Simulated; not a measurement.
Input and output of a self-consistent single point for AlFe3C (Pm-3m, 5 atoms in the cell) (unnamed code).

Computed with LDA (PW92), PAW files made with PBE (plane waves; the unnamed code).

The change in words: lattice scaled by 0.98. Reference geometry:
```
AlFe3C
1.0
    3.78978     0.00000     0.00000
    0.00000     3.78978     0.00000
    0.00000     0.00000     3.78978
Al Fe C
1 3 1
Direct
  0.00000   0.00000   0.00000
  0.00000   0.50000   0.50000
  0.50000   0.00000   0.50000
  0.50000   0.50000   0.00000
  0.50000   0.50000   0.50000
```
Moments meant for the start (each program seeds them in its own way; μB, in the order of the atoms Al Fe Fe Fe C): 0.0 4.0 4.0 4.0 0.0.

Reference input (self-consistent single point, DFT, LDA (PW92), plane waves, PAW files made with PBE): kpoints.mp_grid.grid = 7 7 7; hamiltonian.xc = lda; hamiltonian.pseudopotentials = {kind: paw} (the program's default PAW files); magnetization.spin_polarized = true; scf.occupations.method = fermi_dirac; scf.occupations.width = 0.0073 Ry. This run's input differs from it in these lines:

Unnamed-code input:
```diff
@@ -3,11 +3,11 @@
   lattice:
-    - [3.78978000, 0.00000000, 0.00000000]
-    - [0.00000000, 3.78978000, 0.00000000]
-    - [0.00000000, 0.00000000, 3.78978000]
+    - [3.71398400, 0.00000000, 0.00000000]
+    - [0.00000000, 3.71398400, 0.00000000]
+    - [0.00000000, 0.00000000, 3.71398400]
   atoms:
     - { symbol: Al, position_ang: [0.00000000, 0.00000000, 0.00000000] }
-    - { symbol: Fe, position_ang: [0.00000000, 1.89489000, 1.89489000], spin: 4.0 }
-    - { symbol: Fe, position_ang: [1.89489000, 0.00000000, 1.89489000], spin: 4.0 }
-    - { symbol: Fe, position_ang: [1.89489000, 1.89489000, 0.00000000], spin: 4.0 }
-    - { symbol: C, position_ang: [1.89489000, 1.89489000, 1.89489000] }
+    - { symbol: Fe, position_ang: [0.00000000, 1.85699200, 1.85699200], spin: 4.0 }
+    - { symbol: Fe, position_ang: [1.85699200, 0.00000000, 1.85699200], spin: 4.0 }
+    - { symbol: Fe, position_ang: [1.85699200, 1.85699200, 0.00000000], spin: 4.0 }
+    - { symbol: C, position_ang: [1.85699200, 1.85699200, 1.85699200] }
 kpoints:
```

The program printed (abridged):

```
SCF iter   1: F=—  HF=-14019.903540 eV  |F-HF|=—  |Δ(HF+E_count)|=         —  Δρ=2.84e-1 (↑2.84e-1 ↓1.84e-1)  dr2=8.70e0  dr2_m=2.49e1  M=3.576 μB ∫|m|=4.011 μB  β_m=0.30  ethr=3.10e-3  ⟨swp⟩=5.9  Hψ=6192  notcnv=0  defer=4
Mixer restart at iter 1: flushing history
all-band conjugate gradients solve this SCF's bands
preconditioner: auto → Kerker (q_TF=auto, 2.761 Å⁻¹)
   [... lines left out ...]
SCF iter  12: F=—  HF=-14017.325235 eV  |F-HF|=—  |Δ(HF+E_count)|=   9.70e-9  Δρ=2.62e-6 (↑2.62e-6 ↓2.53e-6)  dr2=3.21e-9  dr2_m=1.44e-9  M=1.471 μB ∫|m|=1.673 μB  β_m=1.00  ethr=9.07e-11  ⟨swp⟩=1.9  Hψ=1972  notcnv=0  defer=98
SCF iter  13: F=-14017.325235 eV  HF=-14017.325235 eV  |F-HF|=9.39e-10  |Δ(HF+E_count)|=  4.26e-10  Δρ=1.10e-6 (↑1.10e-6 ↓9.64e-7)  dr2=9.68e-10  dr2_m=5.53e-11  M=1.471 μB ∫|m|=1.673 μB  ethr=5.83e-12  ⟨swp⟩=7.3  Hψ=6380  notcnv=0
SCF 1 converged in 13 iterations: F = -14017.325235 eV  dr2 = 9.68e-10
Magnetization: 1.4714 μB (28.2357 up, 26.7643 down)
Absolute magnetization: 1.6727 μB (∫|ρ↑−ρ↓|, with the PAW one-centre terms)
Spin contamination: 0.0092 ħ² per cell (⟨S²⟩ above its minimum at these occupations)
Per-site moments (μB) at R_I (Å): [(-0.02916193054789084, 1.0833005995425646), (0.4672447493763741, 0.7660092), (0.46724474937637434, 0.7660092), (0.46724474937637406, 0.7660092), (-0.038833676622896586, 0.7660092)]
Free energy (F): -14017.325235 eV
Internal energy: -14017.141296 eV  (E = F + TS)
E sigma→0 (E₀):  -14017.233265 eV
Entropy (-TS):   -0.183938 eV (-36.788 meV/atom)
Fermi energy:    16.021378 eV
--- Forces (eV/Å), atoms counted from 1 ---
  atom   1  Al    -0.00000000     0.00000000     0.00000000
   [... zero for the other atoms too ...]
--- Stress (GPa, compression-positive) ---
      -10.975837      -0.000000       0.000000
        0.000000     -10.975837       0.000000
       -0.000000       0.000000     -10.975837
  P = ⅓ Tr σ = -10.9758 GPa (-109.758 kbar)
  The stress holds the Pulay correction. Without it, at fixed plane waves, as pw.x and ABINIT print it: P = -11.1556 GPa
```

The run converged in 13 iterations. Against the reference run the free energy falls by 66.3 meV/atom, the pressure goes from -21.33 to -10.98 GPa and the size of the net moment goes from 0.51 to 0.29 μB/atom.

The starting cell comes from a database of computed structures (which also holds hypothetical and non-ambient phases and stackings), without a prior relaxation at this level. For this run, on top of that: lattice scaled by 0.98. The moments shrank to a small part of their start, a low-spin state that need not be the lowest. With a pressure of about -11 GPa the cell is away from its equilibrium volume at this level. The unnamed code's pressure includes its estimate of the finite-basis (Pulay) stress.
